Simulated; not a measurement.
**O on the 1x1 (11-20) surface of corundum (cut with top plane 3 O), one in a 1x1 cell, started at the site 'top O #2'**

Host crystal: corundum, with a band gap (PBE, scalar-relativistic without spin-orbit coupling).

Level of theory: r2SCAN, at the PBE geometry and the start's symmetry (plane waves to 500 eV, PAW).

Set-up: 31 atoms, 6.6 Å thick at the start under the adsorbate (thin: gaps and levels are the slab's own); mesh 4x3x1; 0.01 eV smearing; dipole correction on; single point; no symmetry held, on the structure that PBE left; spin-polarised, no spin-orbit, no U, no dispersion correction. The starting moment vanished. The program's check for a lower electronic state was not made. At the end it is bonded to 2 Al + O. In PBE it is, or lies within 0.03 eV of, the lowest of the starts that converged; the order may differ at this level.

| Item | Result |
|---|---|
| energy of the end state, in which the adsorbate paired with a surface O atom, against ½ O2(g) at the same level | 0.87 eV |
| gap of the slab on its k-mesh | 3.83 eV |
| highest filled level below the top vacuum level | 7.67 eV |
| change of the step from the bottom to the top vacuum level, against the clean slab | 0.42 eV |
| height of the binding atom over the mean of the host atoms within 0.3 Å of the top one | 0.555 Å |
| magnetic moment of the cell | 0.00 μB |
| caution | the clean host was not checked against rearrangement in a larger or rattled cell |
| note | in the relaxation the adsorbate left its starting site by 0.8 Å |
| cost | about 7 core-minutes (a rough figure) |

A negative adsorption energy means that the adsorbate is more stable on the surface than in its reference.
